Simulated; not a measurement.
Results of PBE (PAW) for wurtzite ZnTe (metastable phase).

Settings: plane-wave cutoff 520 eV, 12×12×6 k mesh (along the axes of the cell as run), Fermi–Dirac smearing 0.01 eV, scalar-relativistic PAW data made under PBE.

The cell is scaled about its equilibrium volume:

Shape and atoms are relaxed at each volume.

| V (Å³/atom) | P (GPa) | direct gap at Γ (eV) | c (Å) | a (Å) |
|---|---|---|---|---|
| 28.342 | 1.90 | 1.287 | 7.084 | 4.299 |
| 28.933 | 0.89 | 1.191 | 7.130 | 4.329 |
| 29.523 | -0.02 | 1.100 | 7.174 | 4.360 |
| 30.114 | -0.83 | 1.009 | 7.221 | 4.389 |
| 30.704 | -1.55 | 0.925 | 7.264 | 4.419 |

A straight line through the gaps at Γ against ln V gives a volume deformation potential dE_g(Γ)/d ln V of -4.5 eV: the gap at Γ widens under compression.

Note: the volume lies 7 % above that of the published cell.

Spin–orbit coupling is not included; with these elements it can move the gap by several tenths of an eV or more.
